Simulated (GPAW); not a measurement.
## Convergence series on LaYNi10 (Pmmm, 12 atoms in the cell)

```xyz
12
Lattice="3.8559 0.0000 0.0000 0.0000 4.8089 0.0000 0.0000 0.0000 8.3318" Properties=species:S:1:pos:R:3 pbc="T T T"
La     0.0000     2.4044     0.0000
Y      0.0000     0.0000     4.1659
Ni     0.0000     2.4044     2.8048
Ni     0.0000     2.4044     5.5270
Ni     0.0000     0.0000     6.9120
Ni     0.0000     0.0000     1.4197
Ni     1.9280     2.4044     4.1659
Ni     1.9280     0.0000     0.0000
Ni     1.9280     3.6228     2.1302
Ni     1.9280     1.1861     6.2016
Ni     1.9280     1.1861     2.1302
Ni     1.9280     3.6228     6.2016
```
Moments meant for the start (each program seeds them in its own way; μB, in the order of the atoms La Y Ni Ni Ni Ni Ni Ni Ni Ni Ni Ni): 0.0 0.0 2.0 2.0 2.0 2.0 2.0 2.0 2.0 2.0 2.0 2.0.

Method of the run: LDA (Perdew-Wang 92), GPAW PAW datasets LDA (gpaw-data 1.0.1) (plane waves; GPAW).

The starting cell comes from a database of computed structures (which also holds hypothetical and non-ambient phases and stackings), without a prior relaxation at this level. Its lattice was rescaled by a random factor within 2.5 % of one. On every mesh but 1 1 1 the net moment vanished, which need not be the lowest state. Without a gap the mesh 4 3 2 is coarse (it stands for a supercell whose shortest vector is 14 Å).

Held fixed: spinpol = true; mode = pw; ecut = 850 eV; xc = LDA; mesh shift (steps) = 0.5 0.5 0.5; occupations.name = fermi-dirac; occupations.width = 0.136 eV; nbands = -16; convergence.forces = 0.001 eV/Å; symmetry.symmorphic = false; symmetry.tolerance = 0.0005; maxiter = 100.

ΔF is the free energy per atom less that of the last row (6 5 3).

The run at 1 1 1 kept a net moment and the others did not, so its differences from the other rows are not convergence errors alone.

```
kpts   ΔF (meV/atom)  pressure (GPa)  largest force (eV/Å)  size of the net moment (μB/atom)  k-points  plane waves
-----  -------------  --------------  --------------------  --------------------------------  --------  -----------
1 1 1           88.4            2.49                 0.618                              0.30         1         8712
2 2 1          -21.0            1.54                 0.101                              0.00         1         8696
3 2 2           14.4            2.29                 0.040                              0.00         2         8716
3 3 2           20.1            2.29                 0.037                              0.00         4         8714
4 3 2           0.02            1.89                 0.039                              0.00         4         8713
5 4 3           0.82            1.93                 0.026                              0.00        12         8722
6 5 3           0.00            1.94                 0.013                              0.00        18         8718
```
